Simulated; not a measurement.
```cif
data_As4Ga4
_chemical_formula_sum 'Ga4 As4'
_space_group_name_H-M_alt 'F-43m'
_space_group_IT_number 216
_space_group_name_Hall 'F -4 2 3'
_cell_length_a 5.54552
_cell_length_b 5.54552
_cell_length_c 5.54552
_cell_angle_alpha 90.000
_cell_angle_beta 90.000
_cell_angle_gamma 90.000
loop_
_atom_site_label
_atom_site_type_symbol
_atom_site_symmetry_multiplicity
_atom_site_Wyckoff_symbol
_atom_site_fract_x
_atom_site_fract_y
_atom_site_fract_z
_atom_site_occupancy
Ga1 Ga 4 a 0.00000 0.00000 0.00000 1
As1 As 4 d 0.75000 0.75000 0.75000 1
```
(The calculation used a cell of 2 atoms; values per cell refer to that cell.)

Dynamical quadrupoles are not included, which affects long acoustic waves in this non-centrosymmetric crystal. The cell is strained isotropically by -2 % in length.

Question: Estimate the lattice thermal conductivity at 300 K from the linearised phonon Boltzmann equation (three-phonon plus isotope scattering), PBEsol (third-order constants from a 54-atom supercell out to 5.1 Å, harmonic mesh 6×6×6, k mesh 6×6×6, scattering mesh 15×15×15).

Answer: κ = 49 W/(m K). The result is for a perfect infinite crystal and omits four-phonon processes.

The program is a code for electronic structure.
